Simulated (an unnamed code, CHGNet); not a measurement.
## 1T (CdI2-type) PtTe2: properties by level of theory

Reference values: lattice constant a 4.026 Å (measured, temperature not stated, no zero-point or thermal correction; as tabulated in Pelayo et al. (2023), arXiv:2312.15371); lattice parameter c 5.221 Å (measured, temperature not stated, not corrected to a static lattice; as tabulated in Pelayo et al. (2023), arXiv:2312.15371).

```csv
level (code),lattice constant a (Å),lattice parameter c (Å)
CHGNet 0.3.0,(withheld),5.727
PBEsol (unnamed code),(withheld),(withheld)
HSE06-D3(BJ) (unnamed code),4.001,(withheld)
LC-ωPBE (unnamed code),3.910,6.786
PBE0-D4 (unnamed code),4.013,5.086
```

Task: What belongs in the gaps?

Result: 
- CHGNet 0.3.0, lattice constant a (Å): 4.004
- PBEsol (unnamed code), lattice constant a (Å): 4.044
- PBEsol (unnamed code), lattice parameter c (Å): 5.140
- HSE06-D3(BJ) (unnamed code), lattice parameter c (Å): 4.997

Differences from the reference values (errors of the level alone only where the reference is corrected to a static lattice):

```json
[
 {"level": "CHGNet 0.3.0", "lattice constant a (%)": "-0.55", "lattice parameter c (%)": "+9.69"},
 {"level": "PBEsol", "lattice constant a (%)": "+0.45", "lattice parameter c (%)": "-1.55"},
 {"level": "HSE06-D3(BJ)", "lattice constant a (%)": "-0.62", "lattice parameter c (%)": "-4.29"},
 {"level": "LC-ωPBE", "lattice constant a (%)": "-2.88", "lattice parameter c (%)": "+30"},
 {"level": "PBE0-D4", "lattice constant a (%)": "-0.32", "lattice parameter c (%)": "-2.59"}
]
```

Nearest: lattice constant a, not ranked (reference at room or unstated temperature); lattice parameter c, not ranked (reference at room or unstated temperature). Values with a doubt, or to which a potential was fitted, aren't ranked.

Machine-learned potentials (CHGNet 0.3.0) are trained on DFT data: a solid inside that data is no test of them.

Caveats: exact exchange on metals is sensitive to the k mesh and can open a false gap (HSE06-D3(BJ), PBE0-D4, and LC-ωPBE, whose run ended as an insulator with a gap of 4.3 eV, though bulk PtTe2 is a semimetal); the cell comes from a level without a dispersion term, which matters for the spacing of layers, chains or molecules (PBEsol, LC-ωPBE, and CHGNet 0.3.0, which was trained on PBE and PBE+U data); the run warned that the count of filled bands differs between k points (PBE0-D4). The unnamed code's density-functional and Hartree–Fock values are scalar-relativistic unless marked +SOC, with PAW data made under PBE.

Differences are worked out from the printed values.

The computed numbers hold no vibrational or temperature effects.
